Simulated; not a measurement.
Here is the system:

```xyz
2
Lattice="3.9145 0.0000 0.0000 0.0000 3.9145 0.0000 0.0000 0.0000 3.9341" Properties=species:S:1:pos:R:3 pbc="T T T"
Tl     0.0000     0.0000     0.0000
Br     1.9573     1.9573     1.9671
```

No spin polarisation.

Method: DFT with PBEsol, PAW potentials and a 420 eV plane-wave cutoff, spin-orbit coupling left out. Γ-centred 9×9×9 mesh, Fermi–Dirac width 0.05 eV.

Question: Predict the gap character and stress.

Answer: The gap character is indirect, Z → X and the stress (xx, yy, zz, yz, xz, xy; compression positive) is (-0.10, -0.10, -0.22, 0.00, 0.00, 0.00) GPa.

Spin-orbit coupling, missing from the scalar runs, can matter with Tl. The cells carry an imposed strain or load. No phonon test of stability was made. The cell was made from TlBr in the CsCl type structure (space group Pm-3m, No. 221) by this change: uniaxial strain ε_zz = +0.50 %.
